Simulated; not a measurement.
**InP: response to strain**

Start from InP in the zinc blende structure (space group F-43m, No. 216).

```yaml
crystal:
  lattice:
    - [0.00000, 2.97990, 2.97990]
    - [2.97990, 0.00000, 2.97990]
    - [2.97990, 2.97990, 0.00000]
  atoms:
    - { symbol: P, position: [0.75000, 0.75000, 0.75000] }
    - { symbol: In, position: [0.00000, 0.00000, 0.00000] }
```

Cartesian axes are those of the cell as printed.

Strains are applied to the cell and any free atomic positions relax; under biaxial strain the out-of-plane vector relaxes too.

Computed with PBE (plane waves to 420 eV, PAW, no spin-orbit coupling), earlier PAW set.

For the base:

| Quantity | Value |
|---|---|
| Band gap | 0.44 eV |

Q: The aim is a band gap between 0.64 eV and 0.69 eV. Which of these changes reaches it?
A) isotropic strain −1.36 %
B) tensor shear ε_xy = +1.22 %
C) biaxial strain −4.16 %, plane normal [111], relaxed out of plane

A: A, isotropic strain −1.36 %. It gives 0.66 eV; tensor shear ε_xy = +1.22 % gives 0.36 eV; biaxial strain −4.16 %, plane normal [111], relaxed out of plane gives 0.47 eV. Changes not listed may reach it too

No phonon test of stability was made.

The program is an electronic-structure code.
